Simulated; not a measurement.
Consider PbTiO3 (space group P4mm, No. 99; a = 3.839 Å, c = 4.781 Å).

The values are results of PBE, PAW, 420 eV (without spin-orbit coupling), not measurements.

Before the change:

The gap character is indirect, X → Z.

Now apply this change: 0.211 holes added to each cell, a density of 3.0×10^21 cm⁻³, with a uniform compensating background at fixed cell and a 300 K Fermi–Dirac width.

Question: Predict the new Fermi level from band edge and gap character.

Answer: The Fermi level relative to the doped band's edge (positive inside the band; to 0.05 eV) comes out as +0.50 eV; the gap character is still indirect, X → Z.

Charged cell with a jellium background: band edges are those of the host's band count, energies are not comparable with the neutral cell, and many-body gap narrowing is missing. With Pb present, leaving out spin-orbit coupling can change the band edges. No phonon test of stability was made. The final runs are not spin-polarised.
